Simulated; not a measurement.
An H-capped Sn nanowire along [110], 6 atoms a period besides the caps, off equilibrium:

```xyz
14
Lattice="19.0000 0.0000 0.0000 0.0000 18.0000 0.0000 0.0000 0.0000 4.7023" Properties=species:S:1:pos:R:3 pbc="T T T"
Sn     7.1489     8.1687     0.0000
Sn     7.1489     9.8313     2.3511
Sn     9.5000     6.5062     0.0000
Sn     9.5000    11.4938     2.3511
Sn    11.8511     8.1687     0.0000
Sn    11.8511     9.8313     2.3511
H      5.7363     7.1699     0.0000
H      5.7363    10.8301     2.3511
H      9.5000     5.5074     1.4125
H      9.5000     5.5074     3.2897
H      9.5000    12.4926     0.9386
H      9.5000    12.4926     3.7637
H     13.2637     7.1699     0.0000
H     13.2637    10.8301     2.3511
```

All values below come from PBE (plane waves to 420 eV, PAW). Mesh 1×1×8. No spin polarisation. One-dimensional cell, images about 11 Å apart. An idealised model, cut from the bulk lattice. Values not marked SOC lack spin–orbit coupling. Fermi–Dirac width 0.02 eV.

### Question
What forces act on the atoms (eV/Å, in the order given)?

### Answer
```tsv
atom	Fx	Fy	Fz
Sn1	0.322	0.244	0.000
Sn2	0.322	-0.244	0.000
Sn3	0.000	0.396	0.000
Sn4	0.000	-0.396	0.000
Sn5	-0.322	0.244	0.000
Sn6	-0.322	-0.244	0.000
H7	-0.087	-0.061	0.000
H8	-0.087	0.061	0.000
H9	0.000	-0.041	-0.048
H10	0.000	-0.041	0.048
H11	0.000	0.041	0.048
H12	0.000	0.041	-0.048
H13	0.087	-0.061	0.000
H14	0.087	0.061	0.000
```
